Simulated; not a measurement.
# Several settings converged on a (001) slab of MgBr2 (cut from a parent of space group no. 164; 6 atoms in the cell)

```xyz
6
Lattice="3.8382 0.0000 0.0000 -1.9191 3.3240 0.0000 0.0000 0.0000 23.3444" Properties=species:S:1:pos:R:3 pbc="T T T"
Mg     0.0000     0.0000     8.4872
Br     0.0000     2.2160     9.9745
Br     1.9191     1.1080     7.0000
Mg     0.0000     0.0000    14.8571
Br     0.0000     2.2160    16.3444
Br     1.9191     1.1080    13.3699
```

Base method: LDA (PW92), default PAW files made with PBE (plane waves).

Base settings: basis.ecutwfc = 420 eV; kpoints.mp_grid.grid = 7 7 1; hamiltonian.xc = lda; hamiltonian.pseudopotentials = {kind: paw} (the program's default PAW files); scf.occupations.method = fermi_dirac; scf.occupations.width = 0.05 eV.

The count of work is k-points × plane waves × bands × iterations; it is no time. Core times come from one kind of shared machine, to one figure; runs under 30 s give none.

**The vacuum**

The mesh stays at the base's, so the ladder's end is converged at best in this setting alone.

Only quantities that move along the ladder and can be compared are tabulated.

```csv
vacuum between outermost atoms (Å),free energy less the last step's (meV/atom),largest difference of a force vector from the last step's (eV/Å),gap on the mesh (eV),count of work / last
3.0,-14.16,0.024,3.922,0.31
4.0,-6.30,0.048,4.222,0.33
5.0,-1.18,0.011,4.301,0.31
6.0,-0.15,0.001,4.366,0.33
7.0,-0.01,0.001,4.405,0.41
8.0,0.01,0.001,4.423,0.44
10.0,0.01,0.002,4.435,0.42
12.0,0.00,0.001,4.437,0.54
14.0,0.01,0.001,4.437,0.51
17.0,0.01,0.002,4.437,0.67
20.0,0.01,0.002,4.437,0.75
25.0,0.00,0.002,4.437,0.87
30.0,0.00,0.000,4.437,1.0
```

Smallest vacuum between outermost atoms (Å) that holds the free energy within 0.5 meV/atom of the last step, with all finer ones: 6.0, at 0.33 of the last step's count of work; the step before is off by 1.2 meV/atom.

Smallest vacuum between outermost atoms (Å) that holds the gap on the mesh within 0.05 eV of the last step, with all finer ones: 7.0, at 0.41 of the last step's count of work; the step before is off by 0.071 eV.

Smallest vacuum between outermost atoms (Å) that holds the forces within 0.005 eV/Å of the last step, with all finer ones: 6.0, at 0.33 of the last step's count of work; the step before is off by 0.011 eV/Å.

**The plane-wave cutoff**

The mesh stays at the base's, so the ladder's end is converged at best in this setting alone.

Only quantities that move along the ladder and can be compared are tabulated.

| basis.ecutwfc | free energy less the last step's (meV/atom) | largest difference of a force vector from the last step's (eV/Å) | gap on the mesh (eV) | count of work / last |
|---|---|---|---|---|
| 210 eV | 870.13 | 0.023 | 4.593 | 0.15 |
| 250 eV | 200.85 | 0.008 | 4.494 | 0.19 |
| 295 eV | 32.50 | 0.003 | 4.449 | 0.25 |
| 355 eV | 3.01 | 0.001 | 4.438 | 0.27 |
| 420 eV | 1.29 | 0.001 | 4.437 | 0.36 |
| 505 eV | 0.34 | 0.000 | 4.437 | 0.55 |
| 630 eV | 0.11 | 0.000 | 4.437 | 0.65 |
| 840 eV | 0.00 | 0.000 | 4.437 | 1.0 |

Coarsest basis.ecutwfc that holds the forces within 0.005 eV/Å of the last step, with all finer ones: 295 eV, at 0.25 of the last step's count of work; the step before is off by 0.008 eV/Å.

Coarsest basis.ecutwfc that holds the free energy within 5 meV/atom of the last step, with all finer ones: 355 eV, at 0.27 of the last step's count of work; the step before is off by 33 meV/atom.

Coarsest basis.ecutwfc that holds the gap on the mesh within 0.01 eV of the last step, with all finer ones: 355 eV, at 0.27 of the last step's count of work; the step before is off by 0.012 eV.

**The depth of the relaxed slab**

On a (001) slab of MgBr2 (cut from a parent of space group no. 164; 3 atoms in the cell), and deeper slabs.

In this ladder: relax = atoms; relax.f_tol = 0.02 eV/Å.

Surface energy = (E_slab − N e_bulk)/2A, with e_bulk from the bulk crystal on its finest mesh (360 k-points); errors per atom of slab and bulk, whose meshes differ, grow with N.

The mesh stays at the base's, so the ladder's end is converged at best in this setting alone.

Only quantities that move along the ladder and can be compared are tabulated.

| atoms | surface energy (J/m²) | gap on the mesh (eV) | relaxation steps | core time / last (rough) |
|---|---|---|---|---|
| 3 | 0.046 | 4.729 | 4 | – |
| 9 | 0.028 | 4.228 | 4 | 0.3 |
| 12 | 0.019 | 4.110 | 8 | 0.9 |
| 15 | 0.011 | 4.037 | 6 | 1 |

State of the surface energy at the end of the ladder: still drifting one way, by 0.018 J/m² over the last two steps. The fall is nearly even per added atom, which points to a mismatch between e_bulk and the slabs' energy per atom, not to a real effect of depth. Deeper slabs would only add to it, and the last step is no safe surface energy.

Smallest size that holds the gap on the mesh within 0.1 eV: not settled: the last two steps still differ by 0.072 eV, over half the tolerance, so the ladder does not show it.

On the base run: the starting cell comes from a database of computed structures (which also holds hypothetical and non-ambient phases and stackings), without a prior relaxation at this level. The slab is cut from that crystal, and its faces are unrelaxed. Its lattice was rescaled by up to half a per cent. Spin polarisation is off, though cut faces can carry moments; a gap of a slab can lie between surface states.

Left out of this page: 1 run of the series outside the window shown, repeating another row's setting, or not comparable.

Keys are those of the program.
